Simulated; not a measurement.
**SrCuO2: pressure series**

Base system: SrCuO₂ (space group Cmcm, No. 63; a = 3.5751 Å, b = 16.0343 Å, c = 3.9113 Å).

Cell and atoms are relaxed at each pressure.

All numbers come from Kohn–Sham DFT with the PBEsol functional, run with PAW and 420 eV plane waves, no spin-orbit coupling.

Notes on the quantities. enthalpy: H = E + PV relative to the base's energy.

| change | density | enthalpy |
|---|---|---|
| base | 5.43 g/cm³ | – |
| pressure 0.3 GPa | … | +0.03 eV/atom |
| pressure 0.7 GPa | … | +0.06 eV/atom |
| pressure 1.5 GPa | … | +0.13 eV/atom |

Problem. Estimate the withheld densities from the base's density and a bulk modulus typical of such an oxide.

Solution. 
- pressure 0.3 GPa, density: 5.44 g/cm³
- pressure 0.7 GPa, density: 5.47 g/cm³
- pressure 1.5 GPa, density: 5.52 g/cm³

The k-mesh is 10 × 10 × 9, Γ-centred. Load acts through the strain it causes; cell and atoms are relaxed under it. Whether these cells are dynamically stable was not tested. No Hubbard U is applied and all runs are without spin polarisation, whereas real SrCuO2 is an insulator with antiferromagnetically coupled Cu²⁺ spins; no magnetic order was tried.
